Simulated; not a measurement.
A short convergence ladder for CdSe (P3m1, 4 atoms in the cell)

```xyz
4
Lattice="2.1435 -3.7127 0.0000 2.1435 3.7127 0.0000 0.0000 0.0000 6.9890" Properties=species:S:1:pos:R:3 pbc="T T T"
Cd     2.1435    -1.2376     3.5445
Cd     2.1435     1.2376     0.0000
Se     2.1435    -1.2376     6.1223
Se     2.1435     1.2376     2.6279
```

Base method: PBEsol, default PAW files made with PBE (plane waves).

Base settings: basis.ecutwfc = 420 eV; kpoints.mp_grid.grid = 7 7 4; hamiltonian.xc = pbesol; hamiltonian.pseudopotentials = {kind: paw} (the program's default PAW files); scf.occupations.method = fermi_dirac; scf.occupations.width = 0.05 eV.

**The width of Fermi-Dirac smearing**

The mesh stays at the base's, so the ladder's end is converged at best in this setting alone.

Only quantities that move along the ladder and can be compared are tabulated.

```tsv
scf.occupations.width	free energy less the last step's (meV/atom)	pressure (GPa)	largest difference of a force vector from the last step's (eV/Å)
1 eV	-325.14	3.69	0.062
0.5 eV	-25.85	1.09	0.019
0.2 eV	-0.90	0.66	0.002
0.1 eV	-0.08	0.64	0.001
0.02 eV	0.00	0.64	0.000
```

Widest scf.occupations.width that holds the forces within 0.005 eV/Å of the last step, with all finer ones: 0.2 eV; the step before is off by 0.019 eV/Å.

Widest scf.occupations.width that holds the free energy within 2 meV/atom of the last step, with all finer ones: 0.2 eV; the step before is off by 26 meV/atom.

Widest scf.occupations.width that holds the pressure within 0.05 GPa of the last step, with all finer ones: 0.2 eV; the step before is off by 0.45 GPa.

On the base run: the starting cell has typed, rounded lattice constants, without a prior relaxation at this level. Its lattice was rescaled by up to half a per cent. One atom was moved a little off its site on purpose. The program's pressure includes its estimate of the finite-basis (Pulay) stress.

Keys are those of the program.
